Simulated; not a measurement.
# Computed paths: interstitial H in wurtzite ZnO, charge state +1

Local hops in wurtzite ZnO: interstitial H, charge state +1. Computed with PBE, PAW (plane waves to 420 eV).

Cell of 72 host sites held at the relaxed PBE lattice; one k-point at (0.125, 0.250, 0.250); Fermi-Dirac width 0.01 eV, spin-restricted; finite-size errors left in. Energies are static. The charge state is imposed; whether it is stable for some Fermi level was not computed. Sites that were not tried may lie lower.

Barriers: single points on a 2×2×2 k-point mesh shifted by half a step along c at the bands' geometries.

```
Route                                        Start site over the lowest site run (eV)  Hop (Å)  Forward barrier (eV)  Backward barrier (eV)  Neighbours at the start            Neighbours at the saddle                         Saddle order  Forward, on the band's own sampling (eV)
-------------------------------------------  ----------------------------------------  -------  --------------------  ---------------------  -----------------------  ----------------------------------  -----------------------------------  ----------------------------------------
several atoms move together, H the farthest                                      0.14     1.26                  0.08                   0.05  O at 0.97; Zn at 2.05 Å  O at 0.98, O at 2.18; Zn at 2.06 Å                         inconclusive                                      0.08
several atoms move together, H the farthest                                      0.00     1.39                  0.22                   0.05  O at 0.97; Zn at 2.11 Å             O at 0.98; Zn at 2.15 Å  inconclusive, on a symmetry element                                      0.23
several atoms move together, H the farthest                                      0.00     1.02                  0.23                   0.09  O at 0.97; Zn at 2.11 Å           O at 0.98; 2 Zn at 2.11 Å  inconclusive, on a symmetry element                                      0.22
```

In all three routes H stays bonded to one O, so these are reorientations of the O–H bond. The jump from one O to another, which long-range migration needs, is not among them, and its barrier may be higher.

Paths come from climbing-image nudged elastic band runs.  A band can be held on a symmetry element, so unchecked saddle points there may be too high.

The whole set of runs took about 5 core-hours (a rough figure).
